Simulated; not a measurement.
The reference is MgSe in the rock salt structure (space group Fm-3m, No. 225; a = 5.472 Å). Axes: x, y, z lie along the cube axes.

Method: plane-wave PAW DFT at the r2SCAN level (unnamed code 500 eV), no spin-orbit coupling.

The change: every lattice vector is stretched by 2.00 %; the atoms relax in the strained cell.

Predict the stress tensor and what it implies for the stiffness.

Stress of the strained cell less that of the base (GPa, compression positive):
```
  -3.48    0.00    0.00
   0.00   -3.48    0.00
   0.00    0.00   -3.48
```

Then B = −ΔP/(ΔV/V₀) with ΔV/V₀ = 0.0612 gives secant stiffness values (nonlinear terms included at this strain): B ≈ 57 GPa.

As a check, the harmonic strain energy −½ V₀ Δσ:ε is 13 meV/atom; the computed energy rise is 14 meV/atom.

Whether these cells are dynamically stable was not tested.
